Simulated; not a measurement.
Cubic perovskite CsSrF₃ was calculated with HSE06 (PAW).

Input file:

Input:
```yaml
crystal:
  lattice:
    - [4.8669569618, 0.0, 0.0]
    - [0.0, 4.8669569618, 0.0]
    - [0.0, 0.0, 4.8669569618]
  atoms:
    - { symbol: Cs, position: [0.0, 0.0, 0.0] }
    - { symbol: Sr, position: [0.5, 0.5, 0.5] }
    - { symbol: F, position: [0.5, 0.0, 0.5] }
    - { symbol: F, position: [0.0, 0.5, 0.5] }
    - { symbol: F, position: [0.5, 0.5, 0.0] }
basis:
  ecutwfc: 460
  ecutrho_ratio: 4
  xc_grid: 2
kpoints:
  mp_grid: { grid: [6, 6, 6] }
hamiltonian:
  xc: hse06
  dispersion: none
  pseudopotentials: { kind: paw }
scf:
  occupations: { method: fermi_dirac, width: 0.01 }
  convergence: { dr2_threshold: 0.0000000005 }
output:
  forces: true
  stress: true
  eigenvalues: true
```

Output (set-up and result lines):

```
WARN output.stress: scf.exx.energy_threshold = 1e-6 eV is looser than the 5e-8 eV advised for a stress under a hybrid functional (1e-8 eV for each atom of the …
Crystal: 5 atoms, lattice volume = 115.285 Å³
Basis set: ecut = 460 eV, 2553 PW (Γ), exchange–correlation on 72×72×72 points (8 copies of the dense FFT grid, shifted against one another)
Bands: 25, of which v1, the nominal top of the filled ones, is band 20 counted from 1 (19 counted from 0)
Symmetry: 48 space group operations
Space group: Pm-3m (ITA 221), of the structure as read, at distance tolerance 4.9e-5 Å
k-points: 20 of 216
SCF iter   1: F=—  HF=-11648.822045 eV  |F-HF|=—  |Δ(HF+E_count)|=         —  Δρ=1.08e-3  dr2=9.12e-4
SCF iter   2: F=-11648.822486 eV  HF=-11648.822638 eV  |F-HF|=1.52e-4  |Δ(HF+E_count)|=   5.93e-4  Δρ=7.37e-4  dr2=3.82e-4
Crystal: 5 atoms, lattice volume = 115.285 Å³
Initial density: handed on by an earlier stage of this run
  ...
Crystal: 5 atoms, lattice volume = 115.285 Å³
SCF iter   5: F=—  HF=-11655.818032 eV  |F-HF|=—  |Δ(HF+E_count)|=   2.68e-8  Δρ=2.68e-6  dr2=5.56e-9
SCF iter   6: F=-11655.818032 eV  HF=-11655.818032 eV  |F-HF|=6.18e-11  |Δ(HF+E_count)|=   1.77e-9  Δρ=3.26e-7  dr2=7.88e-11
SCF 3 converged in 6 iterations: F = -11655.818032 eV  dr2 = 7.88e-11
Free energy (F): -11655.818032 eV
Internal energy: -11655.818032 eV  (E = F + TS)
E sigma→0 (E₀):  -11655.818032 eV
Fermi energy:    4.152903 eV
--- Forces (eV/Å), atoms counted from 1 ---
  atom   1  Cs    -0.00000000     0.00000000     0.00000000
  atom   2  Sr     0.00000000    -0.00000000     0.00000000
  atom   3  F      0.00000000    -0.00000000     0.00000000
  atom   4  F      0.00000000     0.00000000     0.00000000
  atom   5  F      0.00000000    -0.00000000     0.00000000
--- Stress (GPa, compression-positive) ---
       -1.795302      -0.000000       0.000000
       -0.000000      -1.795302       0.000000
        0.000000       0.000000      -1.795302
  P = ⅓ Tr σ = -1.7953 GPa (-17.953 kbar)
```

The cell is one volume of an energy–volume scan, off the minimum.

The PAW data were made under PBE.

Note: this is a single point with nothing relaxed. The forces vanish by the cubic symmetry, so the structure can still be a saddle point above a distorted one.

Computing time: around 3 core-minutes (rough).

The program is a quantum-chemistry and plane-wave code.
